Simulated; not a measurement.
Here is the system:

```
CELL_PARAMETERS angstrom
      3.54623     0.00000     0.00000
     -1.77311     3.07112     0.00000
      0.00000     0.00000    14.23596
ATOMIC_POSITIONS crystal
  Te 0.33333 0.66667 0.37410
  Mo 0.66667 0.33333 0.50000
  Te 0.33333 0.66667 0.62590
  Te 0.66667 0.33333 0.87413
  Mo 0.00000 0.00000 0.00000
  Te 0.66667 0.33333 0.12587
```

No spin polarisation.

Method: r2SCAN+rVV10/PAW, scalar-relativistic without spin-orbit coupling, earlier PAW set. Γ-centred 11×11×3 mesh, Fermi–Dirac width 0.05 eV.

Predict the gap character and band gap.

The gap character (in this cell's own zone, which can be folded) is indirect, Γ → K–Γ (40 % along). The band gap is 0.91 eV.

Spin-orbit coupling, missing from the scalar runs, can matter with Te. No phonon test of stability was made. The cell was made from MoTe$_{2}$ in the 2H-MoS2 type structure (space group P6_3/mmc, No. 194; layered, stacked along the Cartesian z axis) by this change: the layers are restacked (two layers a cell, second shifted by a/√3 one way, start P-6m2; a/√3 is a third of the long diagonal of a hexagonal layer's cell, and shifts in brackets are in units of the in-plane vectors) and relaxed.
